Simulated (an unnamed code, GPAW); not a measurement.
An unnamed-code input for a self-consistent single point of CuTe (Pmmn, 4 atoms in the cell) (DFT, LDA (PW92), plane waves, PAW files made with PBE):

Unnamed-code input:
```yaml
crystal:
  lattice:
    - [3.13348300, 0.00000000, 0.00000000]
    - [0.00000000, 3.86684400, 0.00000000]
    - [0.00000000, 0.00000000, 7.07503500]
  atoms:
    - { symbol: Cu, position: [0.00000000, 0.50000000, 0.46459000] }
    - { symbol: Cu, position: [0.50000000, 0.00000000, 0.53541000] }
    - { symbol: Te, position: [0.00000000, 0.00000000, 0.23823000] }
    - { symbol: Te, position: [0.50000000, 0.50000000, 0.76177000] }
kpoints:
  mp_grid:
    grid: [7, 6, 3]
hamiltonian:
  xc: lda
  pseudopotentials:
    paw: { folder: ./paw }
    kind: paw
scf:
  occupations:
    method: gaussian
    width: 0.136
output:
  forces: true
  eigenvalues: true
  stress: true
```

Question: Write the same calculation as an input for GPAW.

Answer: This is the input that was run; spellings and numerical settings could be chosen otherwise.

```python
from ase import Atoms
from ase.units import GPa
from gpaw import GPAW

atoms = Atoms(['Cu', 'Cu', 'Te', 'Te'],
              cell=[[3.133483, 0.000000, 0.000000],
                    [0.000000, 3.866844, 0.000000],
                    [0.000000, 0.000000, 7.075035]],
              positions=[[0.000000, 1.933422, 3.286991],
                         [1.566742, 0.000000, 3.788044],
                         [0.000000, 0.000000, 1.685486],
                         [1.566742, 1.933422, 5.389549]],
              pbc=True)

calc = GPAW(mode={'name': 'pw', 'ecut': 850},
            xc='LDA',
            kpts={'size': (7, 6, 3), 'gamma': True},
            occupations={'name': 'methfessel-paxton', 'width': 0.136, 'order': 0},
            nbands=-12,
            convergence={'forces': 0.001},
            symmetry={'symmorphic': False, 'tolerance': 0.0005},
            maxiter=150,
            txt='-')

atoms.calc = calc

energy = atoms.get_potential_energy()
print('Energy (eV):', round(energy, 6))
forces = atoms.get_forces()
print('Forces (eV/Ang):')
print(forces.round(5))
stress = atoms.get_stress()
print('Stress (GPa, Voigt):', (stress / GPa).round(4))
```

Basis, cutoffs, solver keys and any potentials are the target program's own. This input uses DFT LDA (Perdew-Wang 92), plane waves, GPAW PAW datasets LDA (gpaw-data 1.0.1). LDA parametrisations can differ slightly between programs.

The starting cell comes from a database of computed structures (which also holds hypothetical and non-ambient phases and stackings), without a prior relaxation at this level. Its lattice was rescaled by a random factor within 2.5 % of one. For this run, on top of that: lattice scaled by 0.98.
